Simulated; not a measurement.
The reference is K2Se in the anti-fluorite structure (space group Fm-3m, No. 225; a = 7.6097 Å). Axes: x, y, z lie along the cube axes.

All numbers come from PBEsol, PAW, 420 eV (spin-orbit coupling left out).

One thing is altered: an isotropic linear strain of +2.00 %; the atoms relax in the strained cell.

Predict the stress tensor and what it implies for the stiffness.

Stress of the strained cell less that of the base (GPa, compression positive):
```
  -0.91    0.00    0.00
   0.00   -0.91    0.00
   0.00    0.00   -0.91
```

Then B = −ΔP/(ΔV/V₀) with ΔV/V₀ = 0.0612 gives secant stiffness values (nonlinear terms included at this strain): B ≈ 15 GPa.

As a check, the harmonic strain energy −½ V₀ Δσ:ε is 6.2 meV/atom; the computed energy rise is 6.6 meV/atom.

Whether these cells are dynamically stable was not tested.
